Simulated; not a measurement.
Consider Al in the fcc (Cu type) structure (space group Fm-3m, No. 225; a = 3.994 Å; relaxed with 0.1 eV smearing). Axes: x, y, z lie along the cube axes.

Method: r2SCAN, PAW, cutoff 500 eV, scalar-relativistic without spin-orbit coupling.

For the base:

* **Shortest interatomic distance**: 2.824 Å

The change: biaxial strain −1.67 %, plane normal [111], relaxed out of plane (Cartesian); in-plane vectors clamped, the third vector and the atoms free.

**Question.** What happens to the energy relative to the base?

**Answer.** The energy goes up by 4.7 meV/atom.

**Question.** How does this affect the in-plane stress?

**Answer.** The mean in-plane stress (compression positive) comes out as +3.0 GPa.

No phonon test of stability was made.
